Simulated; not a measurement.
Fermi-surface figures of metals: TaS₂ (P-3m1) under several functionals (unnamed code without spin-orbit coupling). The PBE cell:

TaS₂ is modelled in the trigonal space group P-3m1 (No. 164), the CdI2 type structure, Pearson symbol hP3. Conventional cell: a = b = 3.3284 Å, c = 5.7871 Å, α = β = 90.00°, γ = 120.00°. Ta on 1a is surrounded by 6 S at 2.466 Å (octahedral). S on 2d is coordinated by 3 Ta at 2.466 Å (trigonal pyramidal). (Neighbours: up to the widest gap in distance over summed covalent radii, below 1.35, at either atom; cation-cation and far metal-metal contacts left out.)

| Functional | cell relaxed with | volume (Å³/atom) | density of states at the Fermi level per atom | Drude plasma energy | root-mean-square Fermi velocity |
|---|---|---|---|---|---|
| PBE | PBE+d3bj | 18.51 | 0.50 states/eV | 4.6 eV | 5.8 ×10⁵ m/s |
| PBEsol | PBEsol+d3bj | 17.30 | 0.43 states/eV | 5.0 eV | 6.4 ×10⁵ m/s |
| r2SCAN | PBEsol+d3bj | 17.30 | 0.43 states/eV | 5.0 eV | 6.5 ×10⁵ m/s |

For the density of states at the Fermi level per atom, PBE gives 0.50 states/eV and r2SCAN 0.43 states/eV: PBE lies 17 % above.

The PBE and r2SCAN rows stand on cells whose volumes differ by 7.0 %, so the difference holds the effect of the cell as well as that of the functional.

Metals at this level; values with the electrons' occupations at 300 K, both spins, means over directions. Spin-orbit coupling is left out. The cell is the undistorted 1T structure: the real crystal has a charge-density wave at room temperature, which reshapes the Fermi surface and isn't modelled here.

PBEsol with a dispersion correction tends to overbind, so the cell can be several per cent short, in bad cases over ten: this concerns the PBEsol and r2SCAN rows.
